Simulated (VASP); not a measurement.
MgO: band gap against strain

MgO (rock salt, Fm-3m, 9.575 Å³/atom and stress up to 0.24 GPa in the relaxed cell, cube axes along x, y and z) under an equal strain ε along x and y, with z held. PBE in VASP (plane waves, PAW), 600 eV, 12×12×12 Γ-centred mesh, Gaussian smearing 0.05 eV; ions are relaxed, or left where forces stay under 0.02 eV/Å, within the symmetry of each cell. Gaps are the smallest on the run's k-mesh, which can miss an edge that lies off it, without spin-orbit coupling; in all rows the valence edge lies at Γ and the conduction edge at Γ.

Here s stands for strain and Eg for gap.

| strain (%) | gap (eV) |
|---|---|
| 0.00 | 4.491 |
| 0.50 | 4.394 |
| 1.00 | 4.297 |
| 1.50 | 4.203 |
| 3.00 | ? |

### Question
Fit Eg against s with a straight line, and predict the withheld value at s = 3.00.

### Answer
Means: s 0.75000, Eg 4.3462. About the means, the sum of products is -0.24025 and the sum of squares of s is 1.2500; the slope is their ratio. Least squares gives Eg = 4.4904 - 0.19220·s. Residuals (row less fit): 0.0006, -0.0003, -0.0012, 0.0009; standard error 0.0012 (degrees of freedom: 2). Over these rows the gap moves by -19.2 ± 0.1 eV per unit strain. At the withheld row, Eg = 4.4904 - 0.19220 × 3.0 = 3.9138 eV. The calculation gives 3.927 eV, 0.0132 eV above the prediction (2.3 % of the range of Eg with the withheld row included). The row lies outside the fitted rows, so this is an extrapolation. From the scatter of the fitted rows alone, a prediction at this place has a standard error of 0.0027 eV, so the miss is 4.9 times that.

A polynomial of degree 2 through the 6 other runs of the series gives 3.926 there, so most of the miss is curvature that the fit leaves out. Rows are the converged runs of the series near zero and its far end; series whose fitted rows scatter by over a few per cent of the range, as at a crossing or softening among them, aren't shown in this form, nor equations of state whose B0' disagrees with the runs' pressures. Most that stay on the fit to the last digits aren't either.
